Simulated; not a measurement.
System: rutile NiF2. Method: PBEsol-D3(BJ) (PAW).

Numerical settings: plane-wave cutoff 520 eV, 8×8×12 k mesh (along the axes of the cell as run), Fermi–Dirac smearing 0.01 eV, spin-polarised with parallel moments, scalar-relativistic PAW data made under PBE.

Computed at the level's own relaxed cell.

**Question.** Estimate the lattice parameter a, bulk modulus and band gap that the calculation returns.

**Answer.** 
- lattice parameter a: 4.601 Å
- bulk modulus: 128 GPa
- band gap: 0.49 eV (direct)

Note: the magnetic order was assumed, not searched for or taken from measurement; without U or exact exchange, gaps and moments of open d shells tend to come out too small; the bulk modulus comes from volumes at which shape and atoms were relaxed.

The computed numbers hold no vibrational or temperature effects.

It cost about 19 core-minutes (a rough figure) of CPU time.
